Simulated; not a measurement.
BeSe: response to strain

The reference is BeSe in the zinc blende structure (space group F-43m, No. 216; a = 5.129 Å).

Strains are applied to the cell and any free atomic positions relax.

Computed with PBEsol (PAW; 420 eV plane waves; scalar-relativistic without spin-orbit coupling).

Notes on the quantities. hole mass: degenerate bands, along [100].

```
case                      smallest direct gap  band gap   pressure                   hole mass
------------------------  -------------------  --------  ---------  --------------------------
base                                  4.28 eV   2.47 eV   0.00 GPa  0.23, 0.46, 0.46 mₑ (at Γ)
isotropic strain −3.00 %              4.87 eV   2.25 eV   8.67 GPa  0.25, 0.41, 0.41 mₑ (at Γ)
isotropic strain −2.50 %              4.82 eV   2.29 eV   6.99 GPa  0.24, 0.42, 0.42 mₑ (at Γ)
isotropic strain −2.00 %              4.74 eV   2.33 eV   5.41 GPa  0.24, 0.43, 0.43 mₑ (at Γ)
isotropic strain −1.50 %              4.62 eV   2.36 eV   3.93 GPa  0.24, 0.44, 0.44 mₑ (at Γ)
isotropic strain +0.50 %              4.18 eV   2.50 eV  -1.16 GPa  0.23, 0.47, 0.47 mₑ (at Γ)
isotropic strain +1.50 %              3.96 eV   2.56 eV  -3.26 GPa  0.23, 0.49, 0.49 mₑ (at Γ)
isotropic strain +2.00 %              3.86 eV   2.59 eV  -4.21 GPa  0.23, 0.50, 0.50 mₑ (at Γ)
isotropic strain +2.50 %              3.76 eV   2.62 eV  -5.10 GPa  0.22, 0.51, 0.51 mₑ (at Γ)
isotropic strain +3.00 %              3.66 eV   2.64 eV  -5.94 GPa  0.22, 0.52, 0.52 mₑ (at Γ)
```

Masses are band curvatures over ±0.01 Å⁻¹ around the edge. No phonon test of stability was made.
